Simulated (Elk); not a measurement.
Convergence study of the k-point mesh for BN (R3m, 2 atoms in the cell)

```
BN
1.0
    0.00000     1.79846     1.79846
    1.79846     0.00000     1.79846
    1.79846     1.79846     0.00000
B N
1 1
Direct
  0.00803   0.00803   0.00803
  0.25000   0.25000   0.25000
```

Level of theory: Elk with PBE, all-electron FP-LAPW, Elk's shipped species files, LAPW+lo basis.

Base settings: xctype = 20; rgkmax = 7.5; stype = 3; swidth = 0.000734986 Ha; ngridk = 5 5 5; gmaxvr = 16 1/bohr; nxoapwlo = 1.

Only quantities that move along the ladder and can be compared are tabulated.

The starting cell has typed, rounded lattice constants, without a prior relaxation at this level. Its lattice was rescaled by up to half a per cent. One atom was moved a little off its site on purpose. Values depend on the basis (sphere radii, cutoffs, local orbitals), which need not be converged. A gap is left out here, as mesh or smearing make it unsure.

Steps (ngridk): 3 3 3; 4 4 4; 5 5 5; 6 6 6; 7 7 7; 8 8 8; 10 10 10; 12 12 12; 15 15 15; 18 18 18.

**Question.** What is the coarsest ngridk that holds the free energy within 5 meV/atom of the last step, with all finer ones?

**Answer.** 6 6 6; the step before is off by 8.4 meV/atom.

```tsv
ngridk	free energy less the last step's (meV/atom)
3 3 3	188.87
4 4 4	37.73
5 5 5	8.40
6 6 6	2.03
7 7 7	0.49
8 8 8	0.14
10 10 10	0.08
12 12 12	-0.03
15 15 15	-0.03
18 18 18	0.00
```
